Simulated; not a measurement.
**Ti–O–Ti angle (°) in related cells**

A. TiO2 (rutile, P4₂/mnm)
B. TiO2 (Pbca)
C. TiO2 (anatase, I4₁/amd)

Computed with an electronic-structure code (plane waves, PAW), the program's default PAW set. Each column's cells are at rest at that level. Cells are local rest points, mostly with their start's symmetry. Larger cells are relaxed from a start prepared with the learned potential CHGNet, on a coarser mesh till forces fall under 0.03 eV/Å, which some starts already meet. Atoms count as bonded under 1.18 times the sum of their covalent radii (1.35 for H and a metal); two metal atoms count in their first shell alone, and not where both have two or more other neighbours. Mean, with the range where angles differ.

```csv
system,PBE,r2SCAN (own geometry)
A,120.0 (98.4 to 130.8),120.0 (98.6 to 130.7)
B,119.9 (99.5 to 159.0),119.8 (99.6 to 159.0)
C,120.0 (102.5 to 154.9),120.0 (102.2 to 155.5)
```

With PBE the value differs by no more than 0.1° between the cells, the mean at least. With r2SCAN (own geometry) the value differs by no more than 0.2° between the cells, the mean at least.

The program is a code for electronic structure.
